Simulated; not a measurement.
Reference: C (hexagonal diamond, lonsdaleite, P6_3/mmc; not graphite), PBE, rigid bands (plane waves, PAW, scalar-relativistic); axes and stresses refer to this cell.

```
C
1.0
    2.49882     0.00000     0.00000
   -1.24941     2.16404     0.00000
    0.00000     0.00000     4.16086
C
4
Direct
  0.33333   0.66667   0.00030
  0.66667   0.33333   0.50030
  0.33333   0.66667   0.37470
  0.66667   0.33333   0.87470
```

The Seebeck coefficient, n-type 1e19 cm⁻³ is -240 μV/K and the electron mass along x comes out as 0.48 mₑ. The band gap comes out as 3.29 eV.

Change: biaxial stress in the c plane of -22 GPa (compression positive). What happens to Seebeck coefficient, n-type 1e19 cm⁻³, electron mass along x, band gap?

Seebeck coefficient, n-type 1e19 cm⁻³ moves little, to -243 μV/K; electron mass along x goes up to 0.50 mₑ; band gap grows to 3.45 eV.

Change: hydrostatic pressure of -22 GPa (compression positive). What happens to Seebeck coefficient, n-type 1e19 cm⁻³, electron mass along x, band gap?

Seebeck coefficient, n-type 1e19 cm⁻³ moves little, to -244 μV/K; electron mass along x increases to 0.49 mₑ; band gap increases to 3.51 eV.

Masses are for dilute carriers at 300 K, harmonic means over directions unless an axis is named. Seebeck coefficients are for the stated density at 300 K, with one relaxation time for all states and whether or not that doping can be reached. Spin-orbit coupling is left out unless a row names it. Stresses and pressures are the targets of the relaxation, which was done with PBEsol.  The structure type is held under load, also where the real crystal would transform.
